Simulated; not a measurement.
## fcc Al (1 1 1) on cubic ZrO2 (1 1 1) (film strained to the substrate, faces as cut)

A periodic stack without vacuum, fcc Al (1 1 1) on cubic ZrO2 (1 1 1) (film strained to the substrate, faces as cut): substrate slab O40Zr20, film Al28, surface cells [[0, -2], [2, -2]] and [[1, -3], [3, -2]], film strained by -4.3 and -4.3 %, faces O/O and Al/Al as cut (like faces can put a slab off its formula).

The start was prepared with a machine-learned potential, and the result is one local minimum, with the in-plane cell held and forces under 0.04 eV/Å; the film can end far from its bulk form. The oxide was cut from cubic ZrO2, but its oxygen atoms have relaxed well away from the cubic (fluorite) sites, also inside the slab.

All values below come from PBE (plane waves to 420 eV, PAW). Spin–orbit coupling is left out; the runs are not spin-polarised; PBE gaps are too small against experiment. Its k-point mesh 4×4×1, Fermi–Dirac width 0.05 eV.

```
Property                                                                                    Value
--------------------------------------------------------------------------------  ---------------
interface area                                                                            45.3 Å²
period                                                                                    26.63 Å
gaps between the outermost planes at the two interfaces                           1.68 and 1.68 Å
Al–Zr contacts across the interfaces within 1.22 times the sum of covalent radii  16, mean 3.35 Å
Al–O contacts across the interfaces within 1.22 times the sum of covalent radii    6, mean 1.88 Å
```

```xyz
88
Lattice="7.2349 -0.0009 -0.0621 3.6172 6.2646 -0.1376 -2.6451 1.1356 26.6388" Properties=species:S:1:pos:R:3 pbc="T T T"
O      2.0121     0.8262     1.8425
O      5.8443     1.2292     0.9939
O      4.3448     4.6640     0.9043
O      7.5056     3.7295     1.1214
O      7.8839     6.0323     2.3059
O      3.3994     6.1799     2.9784
O      5.5335     2.9715     2.8410
O      2.5255     3.3019     2.6558
O      9.0162     4.9728     4.8196
O      5.9592     5.2273     4.0577
O      7.6717     2.2857     4.1529
O      3.7277     1.6997     4.3711
O      4.0470     4.1008     5.4256
O      6.9190     4.0737     6.2025
O      1.7486     0.7851     6.0076
O      5.8166     1.1391     5.8302
O      5.1908     2.9096     7.9400
O      2.3187     3.0163     7.1627
O      7.4674     6.3948     7.3214
O      3.5032     5.9186     7.4959
O      7.4747     2.0875     8.5684
O      3.1120     1.9815     9.4069
O      8.8152     4.8660     9.0498
O      5.5438     5.3439     8.9359
O      1.3838     0.8973    11.1442
O      5.7462     0.9233    10.3058
O      3.6826     4.2118    10.5627
O      6.8484     3.8582    10.6781
O      7.2666     6.2888    11.5511
O      3.0894     6.0347    12.3744
O      4.9937     2.7101    12.3562
O      1.7030     3.2977    12.1989
O      1.1634     5.2303    14.1257
O      5.6475     5.0825    13.4547
O     -0.1028     2.0260    13.7292
O      2.9057     1.6962    13.9163
O      3.4180     4.1714    14.7286
O      6.8219     3.7674    15.5135
O      1.0853     0.3340    15.6660
O      5.1608     1.2666    15.3871
Zr     9.5080     4.9664     1.4888
Zr     6.0177     5.0312     2.0387
Zr     7.5234     1.8323     2.1485
Zr     3.9207     1.7780     2.0438
Zr     5.6743     3.0132     4.9142
Zr     2.2167     2.9546     5.1273
Zr     7.4239     6.1066     5.2632
Zr     3.6747     6.0834     5.0066
Zr     1.8356     0.9712     8.0867
Zr     5.6357     0.9035     8.2749
Zr     3.5948     4.0269     8.4836
Zr     7.0294     4.0937     8.2336
Zr     1.6239     5.1556    11.1696
Zr     5.3729     5.1795    11.4265
Zr    -0.2437     1.9849    11.6561
Zr     3.2144     2.0433    11.4423
Zr     5.1416     3.1639    14.3602
Zr     1.5095     3.2198    14.5256
Zr     6.7749     6.2946    14.8826
Zr     3.0302     6.2308    14.3934
Al     4.7556     4.1537    18.1131
Al     2.2036     5.2170    17.8874
Al     6.8356     6.0947    17.9757
Al     0.6986     0.5924    17.4722
Al     5.1841     1.5016    17.2928
Al     2.5958     2.5326    17.6782
Al     0.0435     3.4877    17.3617
Al    -0.5116     2.0510    19.7859
Al     4.1779     2.9201    20.4723
Al     1.5868     3.7789    20.2046
Al     6.3121     4.7106    20.4122
Al     3.6734     5.6444    20.3385
Al     1.1291     6.5233    20.2940
Al     2.0667     1.1493    20.3008
Al     5.2727     5.8721    22.7805
Al     2.7284     6.7503    22.7370
Al     3.7067     1.4199    22.7329
Al     1.1964     2.3521    23.0076
Al     5.8410     3.2098    22.6700
Al     3.2960     4.0794    23.4229
Al     0.7171     4.9811    22.9077
Al     0.1898     3.6013    25.5329
Al     4.8368     4.6313    25.8545
Al     2.0872     5.5413    25.7366
Al     6.8023     6.3025    25.0350
Al     4.1992     7.1812    25.1866
Al    -1.9700     1.9801    25.0936
Al     2.7427     2.6459    25.8467
```
